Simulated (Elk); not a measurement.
Input and output of a self-consistent single point for SnTe in a hypothetical zincblende structure (F-43m, 2 atoms in the cell; SnTe is rock salt at ambient conditions) (Elk).

Method: PBEsol, all-electron FP-LAPW, Elk's shipped species files, LAPW+lo basis (Elk).

The change in words: lattice scaled by 0.98. Reference geometry:
```yaml
crystal:
  lattice:
    - [0.00000, 3.61115, 3.61115]
    - [3.61115, 0.00000, 3.61115]
    - [3.61115, 3.61115, 0.00000]
  atoms:
    - { symbol: Sn, position: [0.00000, 0.00000, 0.00000] }
    - { symbol: Te, position: [0.75000, 0.75000, 0.75000] }
```

Reference input (self-consistent single point, DFT, PBEsol, all-electron FP-LAPW, Elk's shipped species files, LAPW+lo basis): xctype = 22; rgkmax = 7.5; stype = 3; swidth = 0.00367493 Ha; ngridk = 7 7 7; gmaxvr = 14 1/bohr; nxoapwlo = 1. This run's input differs from it in these lines:

```diff
@@ -22,5 +22,5 @@
 avec
-    0.0000000000    6.8240750463    6.8240750463
-    6.8240750463    0.0000000000    6.8240750463
-    6.8240750463    6.8240750463    0.0000000000
+    0.0000000000    6.6875933564    6.6875933564
+    6.6875933564    0.0000000000    6.6875933564
+    6.6875933564    6.6875933564    0.0000000000
```

Log, with long lists cut:

```
│ Self-consistent loop started │
│ Loop number : 1 │
 total energy                :     -12976.9072991
│ Loop number : 2 │
 total energy                :     -12976.8591785
RMS change in Kohn-Sham potential (target) :   0.9278175972E-01 (  0.1000000000E-05)
Absolute change in total energy (target)   :   0.4812064124E-01 (  0.1000000000E-03)
│ Loop number : 3 │
 total energy                :     -12976.6621699
RMS change in Kohn-Sham potential (target) :   0.8948148976E-01 (  0.1000000000E-05)
Absolute change in total energy (target)   :   0.2090387280     (  0.1000000000E-03)
│ Loop number : 4 │
   [... lines left out ...]
Absolute change in total energy (target)   :   0.1015581469E-02 (  0.1000000000E-03)
│ Loop number : 13 │
 total energy                :     -12970.4487122
RMS change in Kohn-Sham potential (target) :   0.1489633363E-05 (  0.1000000000E-05)
Absolute change in total energy (target)   :   0.2261493610E-03 (  0.1000000000E-03)
│ Loop number : 14 │
 total energy                :     -12970.4487163
RMS change in Kohn-Sham potential (target) :   0.1979343661E-06 (  0.1000000000E-05)
Absolute change in total energy (target)   :   0.5244412023E-04 (  0.1000000000E-03)
Convergence targets achieved

│ Loop number : 15 │

Energies :
 Fermi                       :     0.111894435883
 total energy                :     -12970.4487174

Density of states at Fermi energy :    12.66099035
 (states/Hartree/unit cell)

Estimated indirect band gap :   0.6353402289E-02
 from k-point     19 to k-point     14
Estimated direct band gap   :   0.3284957873E-01
 at k-point     29

Charges :
 core                        :    66.00000000
 valence                     :    36.00000000
 interstitial                :    4.087412307
 muffin-tins (core leakage)
  species :    1 (Sn)
   atom    1                 :    47.98242594     (  0.6681104281E-04)
  species :    2 (Te)
   atom    1                 :    49.93016175     (  0.4031877201E-03)
 total in muffin-tins        :    97.91258769
 total calculated charge     :    101.9937106
 total charge                :    102.0000000
 error                       :   0.6289442514E-02

│ Self-consistent loop stopped │
```

The run converged in 15 iterations. The count includes the last loop, which Elk runs after its targets are met. Against the reference run the free energy goes down by 17.9 meV/atom.

The starting cell comes from a database of computed structures (which also holds hypothetical and non-ambient phases and stackings), without a prior relaxation at this level. For this run, on top of that: lattice scaled by 0.98. Spin-orbit coupling is off. Values depend on the basis (sphere radii, cutoffs, local orbitals), which need not be converged. The run gives no clean gap (levels at the Fermi energy touch, overlap or are partly filled at this smearing), which alone does not show that the compound is a metal. The log's line on a gap gives a spacing of levels on this mesh, which the program prints for metals too.
